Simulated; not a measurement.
LiTaO3: pressure series

Base system: LiTaO$_{3}$ (space group R3c, No. 161).

```xyz
10
Lattice="2.5959 1.4987 4.6407 -2.5959 1.4987 4.6407 0.0000 -2.9975 4.6407" Properties=species:S:1:pos:R:3 pbc="T T T"
Li     0.0000     0.0000     9.8243
Li     0.0000     0.0000     2.8633
Ta     0.0000     0.0000    13.7518
Ta     0.0000     0.0000     6.7908
O     -0.6322     1.4571     8.1503
O      1.5780    -0.1810     8.1503
O     -0.9457    -1.2761     8.1503
O      1.0179     1.3178     5.8299
O      0.6322    -1.5404     5.8299
O     -1.6502     0.2227     5.8299
```

Cell and atoms are relaxed at each pressure.

Levels (PAW): PBE (420 eV, without spin-orbit coupling); r2SCAN (500 eV, no SOC).

The base cell above is that of PBE; each level relaxes its own structures.

```json
[
 {"case": "pressure −2 GPa", "volume per atom, PBE": "11.03 Å³", "volume per atom, r2SCAN": "10.68 Å³"},
 {"case": "pressure −1 GPa", "volume per atom, PBE": "10.92 Å³", "volume per atom, r2SCAN": "10.59 Å³"},
 {"case": "pressure 0.3 GPa", "volume per atom, PBE": "10.81 Å³", "volume per atom, r2SCAN": "10.49 Å³"},
 {"case": "pressure 0.7 GPa", "volume per atom, PBE": "10.77 Å³", "volume per atom, r2SCAN": "10.46 Å³"},
 {"case": "pressure 1.5 GPa", "volume per atom, PBE": "10.70 Å³", "volume per atom, r2SCAN": "10.40 Å³"},
 {"case": "pressure 3 GPa", "volume per atom, PBE": "10.58 Å³", "volume per atom, r2SCAN": "10.29 Å³"},
 {"case": "pressure 5 GPa", "volume per atom, PBE": "10.43 Å³", "volume per atom, r2SCAN": "10.15 Å³"},
 {"case": "pressure 7.5 GPa", "volume per atom, PBE": "10.26 Å³", "volume per atom, r2SCAN": "10.00 Å³"},
 {"case": "pressure 10 GPa", "volume per atom, PBE": "10.10 Å³", "volume per atom, r2SCAN": "9.85 Å³"}
]
```

PBE lies above r2SCAN in every row, by 0.25 Å³ to 0.35 Å³. They put the cases in the same order.

Load acts through the strain it causes; cell and atoms are relaxed under it. Stability against distortions was not tested. No other phases were tried under pressure.
